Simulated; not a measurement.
Si on the 1x1 (0001) surface of hcp Ru, one in a 1x1 cell, energies for each (6.4 Å²). Energies are per Si atom against bulk silicon (not a free atom), without zero-point or thermal terms; each row is named by its start.

Level of theory: PBE (plane waves to 420 eV, PAW).

Model: 5-atom slab, 6.3 Å thick at the start under the adsorbate (thin: gaps and levels are the slab's own), 12x12x1 mesh, Fermi-Dirac 0.1 eV, dipole correction, 2 atoms held, the rest relaxed; each run with such symmetry as its start has; spin where the adsorbate may keep a moment, no spin-orbit, no U, no dispersion correction.

A negative adsorption energy means that the adsorbate is more stable on the surface than in its reference. Starts that drift may end in the same place. Heights count from the host atoms within 0.3 Å of the top one.

```tsv
starting site	E_ads (eV)	height (Å)	nearest host atom (Å)	bonded to	Δ work function (eV)	lateral drift (Å)	moment (μB)
top Ru	?	2.41	Ru 2.41	Ru	-0.59	0.0	0.0
hollow Ru-Ru-Ru	-0.71	2.01	Ru 2.55	3 Ru	0.11	0.0	–
hollow Ru-Ru-Ru over Ru at depth 2.1 Å	-0.74	2.01	Ru 2.55	3 Ru	0.21	0.0	–
bridge Ru-Ru (span 2.7 Å)	-0.74	2.01	Ru 2.55	3 Ru	0.21	0.8	–
```

Question: Complete the blanks.

Answer: 
- top Ru, E_ads (eV): -0.15
